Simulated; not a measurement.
## What biaxial strain −1.47 %, plane normal [001], relaxed out of plane does to LaNiO3

The reference is LaNiO$_{3}$ in the cubic perovskite structure (space group Pm-3m, No. 221; a = 3.781 Å; non-magnetic; a cell from a computed database, its experimental status unchecked). Axes: x, y, z lie along the cube axes.

Now apply this change: biaxial strain −1.47 %, plane normal [001], relaxed out of plane (Cartesian); in-plane vectors clamped, the third vector and the atoms free.

Method: PBEsol (plane waves to 420 eV, PAW, no spin-orbit coupling). k-mesh 12×12×12 (Γ-centred); smearing 0.05 eV (Fermi–Dirac).

- Volume per atom: 10.60 Å³ (base 10.81 Å³)
- Space group: P4/mmm (No. 123) (base Pm-3m (No. 221))
- Energy relative to the base (free energy F): +6.3 meV/atom
- Pressure (mean of the normal stresses, compression positive): 4.4 GPa (base 0.0 GPa)
- Band gap: zero (base zero)
- Out-of-plane strain: +1.01 % (rough)
- Mean in-plane stress (compression positive): +6.6 GPa (rough)

Final structure (turned so that z lies along the plane normal):

```xyz
5
Lattice="3.7253 0.0000 0.0000 0.0000 3.7253 0.0000 0.0000 0.0000 3.8192" Properties=species:S:1:pos:R:3 pbc="T T T"
La     1.8626     1.8626     1.9096
Ni     0.0000     0.0000     0.0000
O      1.8626     0.0000     0.0000
O      0.0000     1.8626     0.0000
O      0.0000     0.0000     1.9096
```

Cost of the whole job for the changed cell (relaxation, final SCF and bands): about 110 core-seconds (a rough figure).

Without a gap, meshes like the base's 12×12×12 leave anisotropic stresses uncertain by several tenths of a GPa, and small strain energies with them. No phonon test of stability was made. Starting moments died away, wholly or in part, for the base; another magnetic solution may exist. No Hubbard U is applied and the magnetic state is the run's own (LaNiO3 not spin-polarised; LaNiO3 non-magnetic); other magnetic orders, which need larger cells, were not tried and can change the gap. All final runs are without spin polarisation. An odd electron count without spin: LaNiO3. Many cubic perovskites are stable only at high temperature; tilts and polar distortions were not tested.

The program is a quantum-chemistry and plane-wave code.
